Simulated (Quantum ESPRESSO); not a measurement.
## Parameter sweep on CaClF (P4/nmm, 6 atoms in the cell)

```yaml
crystal:
  lattice:
    - [3.89400, 0.00000, 0.00000]
    - [0.00000, 3.89400, 0.00000]
    - [0.00000, 0.00000, 6.81800]
  atoms:
    - { symbol: Ca, position: [0.50000, 0.00000, 0.19620] }
    - { symbol: Ca, position: [0.00000, 0.50000, 0.80380] }
    - { symbol: Cl, position: [0.50000, 0.00000, 0.64320] }
    - { symbol: Cl, position: [0.00000, 0.50000, 0.35680] }
    - { symbol: F, position: [0.00000, 0.00000, 0.00000] }
    - { symbol: F, position: [0.50000, 0.50000, 0.00000] }
```

Base run A: PBEsol, GBRV 1.5 ultrasoft (PBESOL) pseudopotentials run with Quantum ESPRESSO, self-consistent single point.

Its settings: ecutwfc = 40 Ry; ecutrho = 200 Ry; occupations = smearing; smearing = marzari-vanderbilt; degauss = 0.0099958 Ry; potentials = {Ca: ca_pbesol_v1.uspp.F.UPF, Cl: cl_pbesol_v1.4.uspp.F.UPF, F: f_pbesol_v1.4.uspp.F.UPF}; K_POINTS = automatic 9 9 5 0 0 0; conv_thr = 1e-09 Ry; mixing_beta = 0.7.

The starting cell comes from a database of published, mostly measured structures (it also holds non-ambient and calculated ones), without a prior relaxation at this level.

Total energies depend on the potentials, the functional and any Hubbard or dispersion term, so they are compared only between runs that share all of them.

Runs:
- B: pseudopotentials: {Ca: ca_pbesol_v1.uspp.F.UPF, Cl: cl_pbesol_v1.4.uspp.F.UPF, F: f_pbesol_v1.4.uspp.F.UPF} → {Ca: ca_lda_v1.uspp.F.UPF, Cl: cl_lda_v1.4.uspp.F.UPF, F: f_lda_v1.4.uspp.F.UPF} [LDA (PZ)]
- C: pseudopotentials: {Ca: ca_pbesol_v1.uspp.F.UPF, Cl: cl_pbesol_v1.4.uspp.F.UPF, F: f_pbesol_v1.4.uspp.F.UPF} → {Ca: ca_pbe_v1.uspp.F.UPF, Cl: cl_pbe_v1.4.uspp.F.UPF, F: f_pbe_v1.4.uspp.F.UPF}; input_dft: default → blyp [BLYP]
- D: pseudopotentials: {Ca: ca_pbesol_v1.uspp.F.UPF, Cl: cl_pbesol_v1.4.uspp.F.UPF, F: f_pbesol_v1.4.uspp.F.UPF} → {Ca: ca_pbe_v1.uspp.F.UPF, Cl: cl_pbe_v1.4.uspp.F.UPF, F: f_pbe_v1.4.uspp.F.UPF}; input_dft: default → wc [Wu-Cohen GGA]
- E: pseudopotentials: {Ca: ca_pbesol_v1.uspp.F.UPF, Cl: cl_pbesol_v1.4.uspp.F.UPF, F: f_pbesol_v1.4.uspp.F.UPF} → {Ca: ca_pbe_v1.uspp.F.UPF, Cl: cl_pbe_v1.4.uspp.F.UPF, F: f_pbe_v1.4.uspp.F.UPF}; input_dft: default → vdw-df2 [vdW-DF2]
- F: pseudopotentials: {Ca: ca_pbesol_v1.uspp.F.UPF, Cl: cl_pbesol_v1.4.uspp.F.UPF, F: f_pbesol_v1.4.uspp.F.UPF} → {Ca: ca_pbe_v1.uspp.F.UPF, Cl: cl_pbe_v1.4.uspp.F.UPF, F: f_pbe_v1.4.uspp.F.UPF}; input_dft: default → vdw-df-cx [vdW-DF-cx]
- G: pseudopotentials: {Ca: ca_pbesol_v1.uspp.F.UPF, Cl: cl_pbesol_v1.4.uspp.F.UPF, F: f_pbesol_v1.4.uspp.F.UPF} → {Ca: ca_pbe_v1.uspp.F.UPF, Cl: cl_pbe_v1.4.uspp.F.UPF, F: f_pbe_v1.4.uspp.F.UPF}; input_dft: default → rvv10 [rVV10]

```tsv
run	pressure (GPa)	largest force (eV/Å)	gap on the mesh (eV)
A	-2.34	0.161	5.525
B	-5.74	0.317	5.386
C	3.41	0.020	5.674
D	…	0.158	5.534
E	3.14	0.080	5.636
F	…	0.073	5.640
G	-0.19	0.023	5.543
```

Question: Some entries are withheld; supply them.

Answer: 
- D, pressure (GPa): -2.26
- F, pressure (GPa): -1.59

Left out of this page: 3 runs of the series held back from this collection.
